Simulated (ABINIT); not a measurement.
**Short convergence ladders for C (diamond with one atom moved off its site, R-3m, 2 atoms in the cell)**

```yaml
crystal:
  lattice:
    - [0.00000, 1.79242, 1.79242]
    - [1.79242, 0.00000, 1.79242]
    - [1.79242, 1.79242, 0.00000]
  atoms:
    - { symbol: C, position: [0.00805, 0.00805, 0.00805] }
    - { symbol: C, position: [0.25000, 0.25000, 0.25000] }
```

Base method: PBE, norm-conserving pseudopotentials (PseudoDojo nc-sr-05 PBE standard) (plane waves; ABINIT).

Base settings: pseudos = [C.upf]; ecut = 41 Ha; occopt = 3; tsmear = 0.01 eV; ngkpt = 5 5 5; nshiftk = 1; shiftk = 0 0 0; potentials = PseudoDojo nc-sr-05 PBE standard; nband = 9; kptopt = 2.

The count of work is k-points × plane waves × bands × iterations; it is no time. Core times come from one kind of shared machine, to one figure; runs under 30 s give none.

**The k-point mesh**

The second cell is the first with its lattice scaled by 0.98.

Only quantities that move along the ladder and can be compared are tabulated.

| ngkpt | free energy less the last step's (meV/atom) | energy of the compressed cell less the first (meV/atom) | pressure (GPa) | largest difference of a force vector from the last step's (eV/Å) | count of work / last | core time / last (rough) |
|---|---|---|---|---|---|---|
| 3 3 3 | 288.88 | 32.58 | 1.33 | 0.267 | 0.0056 | – |
| 5 5 5 | 16.98 | 21.92 | -3.39 | 0.026 | 0.026 | – |
| 6 6 6 | 4.68 | 21.46 | -3.58 | 0.009 | 0.045 | 0.09 |
| 8 8 8 | 0.41 | 21.31 | -3.65 | 0.001 | 0.11 | 0.3 |
| 10 10 10 | 0.05 | 21.29 | -3.66 | 0.000 | 0.21 | 0.6 |
| 11 11 11 | 0.02 | 21.28 | -3.66 | 0.000 | 0.27 | 0.7 |
| 14 14 14 | 0.00 | 21.29 | -3.65 | 0.000 | 0.56 | 0.7 |
| 17 17 17 | 0.00 | 21.29 | -3.65 | 0.000 | 1.0 | 1 |

Coarsest ngkpt that holds the forces within 0.01 eV/Å of the last step, with all finer ones: 6 6 6, at 0.045 of the last step's count of work and about 0.09 of the last step's time; the step before is off by 0.026 eV/Å.

Coarsest ngkpt that holds the free energy within 1 meV/atom of the last step, with all finer ones: 8 8 8, at 0.11 of the last step's count of work and about 0.3 of the last step's time; the step before is off by 4.7 meV/atom.

Coarsest ngkpt that holds the pressure within 0.1 GPa of the last step, with all finer ones: 6 6 6, at 0.045 of the last step's count of work and about 0.09 of the last step's time; the step before is off by 0.26 GPa.

The energy difference between the two cells stays within 1 meV/atom of the last step's from 5 5 5 on, the total only from 8 8 8 on: much of the error is common to both cells and cancels.

**Shifted k-point meshes**

In this ladder: shiftk = 0.5 0.5 0.5.

Only quantities that move along the ladder and can be compared are tabulated.

| ngkpt | free energy less the last step's (meV/atom) | pressure (GPa) | largest difference of a force vector from the last step's (eV/Å) | count of work / last | core time / last (rough) |
|---|---|---|---|---|---|
| 3 3 3 | 4.35 | -3.39 | 0.046 | 0.010 | – |
| 5 5 5 | 0.38 | -3.63 | 0.001 | 0.046 | 0.06 |
| 7 7 7 | 0.07 | -3.65 | 0.001 | 0.13 | 0.1 |
| 9 9 9 | 0.01 | -3.65 | 0.000 | 0.27 | 0.3 |
| 11 11 11 | 0.00 | -3.65 | 0.000 | 0.49 | 0.2 |
| 14 14 14 | 0.00 | -3.65 | 0.000 | 1.0 | 1 |

Coarsest ngkpt that holds the forces within 0.01 eV/Å of the last step, with all finer ones: 5 5 5, at 0.046 of the last step's count of work and about 0.06 of the last step's time; the step before is off by 0.046 eV/Å.

Coarsest ngkpt that holds the free energy within 0.5 meV/atom of the last step, with all finer ones: 5 5 5, at 0.046 of the last step's count of work and about 0.06 of the last step's time; the step before is off by 4.3 meV/atom.

Coarsest ngkpt that holds the pressure within 0.2 GPa of the last step, with all finer ones: 5 5 5, at 0.046 of the last step's count of work and about 0.06 of the last step's time; the step before is off by 0.27 GPa.

**The width of Fermi-Dirac smearing**

The mesh stays at the base's, so the ladder's end is converged at best in this setting alone.

Diamond has a wide gap, so narrow widths leave its bands full or empty and the free energy no longer changes.

Only the free energy is tabulated.

| tsmear | free energy less the last step's (meV/atom) |
|---|---|
| 1 eV | -33.97 |
| 0.5 eV | -1.09 |
| 0.2 eV | 0.00 |
| 0.1 eV | 0.00 |
| 0.02 eV | 0.00 |

Widest tsmear that holds the free energy within 5 meV/atom of the last step, with all finer ones: 0.5 eV; the step before is off by 34 meV/atom.

On the base run: the starting cell has typed, rounded lattice constants, without a prior relaxation at this level. Its lattice was rescaled by up to half a per cent. One atom was moved a little off its site on purpose. In the base run, with a pressure of about -3 GPa the cell is away from its equilibrium volume at this level. In the base run, forces exceed 1 eV/Å.
